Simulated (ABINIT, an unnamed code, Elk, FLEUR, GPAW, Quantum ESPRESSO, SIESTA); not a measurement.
## One structure in several programs: BaF2 (Fm-3m, 3 atoms in the cell)

Self-consistent single point.

```xyz
3
Lattice="0.0000 3.0366 3.0366 3.0366 0.0000 3.0366 3.0366 3.0366 0.0000" Properties=species:S:1:pos:R:3 pbc="T T T"
Ba     0.0000     0.0000     0.0000
F      1.5183     1.5183     1.5183
F      4.5549     4.5549     4.5549
```

All programs got the same cell, k-point mesh and kind of occupations (in the unnamed code's words: kpoints.mp_grid.grid = 8 8 8; scf.occupations.method = fermi_dirac; scf.occupations.width = 0.0037 Ry); potentials, basis and cutoffs are each program's usual ones.

| code | model | gap on the mesh (eV) | k-points | cutoff |
|---|---|---|---|---|
| Elk | PBE, all-electron FP-LAPW, Elk's shipped species files, APW+lo basis with extra local orbitals | 7.119 | 29 | rgkmax 8 |
| GPAW | PBE, GPAW PAW datasets PBE (gpaw-data 1.0.1) | 7.052 | 29 | 900 eV |
| ABINIT | PBE, norm-conserving pseudopotentials (PseudoDojo nc-sr-05 PBE standard) | 7.125 | 29 | 42 Ha |
| unnamed code | PBE, PAW files | 7.103 | 29 | 30.9 Ry |
| Quantum ESPRESSO | PBE, PSlibrary PAW (PBE) pseudopotentials | 7.055 | 29 | 55 Ry |
| FLEUR | PBE, all-electron FLAPW (FLEUR), scalar-relativistic valence | 7.262 | 29 | Kmax 3.8 1/bohr |
| SIESTA | GGA PBE, numerical atomic orbitals TZP, PseudoDojo PBE standard norm-conserving potentials (rewritten from UPF to PSML) | 6.554 | 296 | grid 350 Ry |

Gaps are read on the mesh.

The spread over the programs that give each value: gap on the mesh within 0.708 eV.

The starting cell comes from a database of computed structures (which also holds hypothetical and non-ambient phases and stackings), without a prior relaxation at this level. Its lattice was rescaled by a random factor within 2.5 % of one. On the unnamed code's run: In the base run, with a pressure of about 6 GPa the cell is away from its equilibrium volume at this level.

Question: Why do the programs differ, and what cannot be compared?

Answer: Differences of this kind can come from the potentials, where these differ, and from what each basis and cutoff leave unconverged. The zero of total energies and Fermi levels follows the potentials and each program's conventions, so they are not compared here. SIESTA uses small atom-centred bases, whose incompleteness enters pressures, forces and empty levels differently from a plane-wave cutoff. Its TZP basis here has only s and p functions on Ba, without the 5d shell, so its gap is not a converged PBE value. Elk and FLEUR treat all electrons, but the usual bases taken here (sphere radii, linearisation, local orbitals, empty states) were not tested for convergence, so the values are no reference for the others. The unnamed code's smearing width was typed in Ry to four decimals, so it matches the others to a few per cent. The programs reduce the same mesh by symmetry to different extents, which changes the work and not the result. In the gap, FLEUR (by 0.183) and SIESTA (by 0.525) lie more than 0.12 eV from the median of the plane-wave programs.

The unnamed code is an electronic-structure program.

Keys are those of the unnamed code.
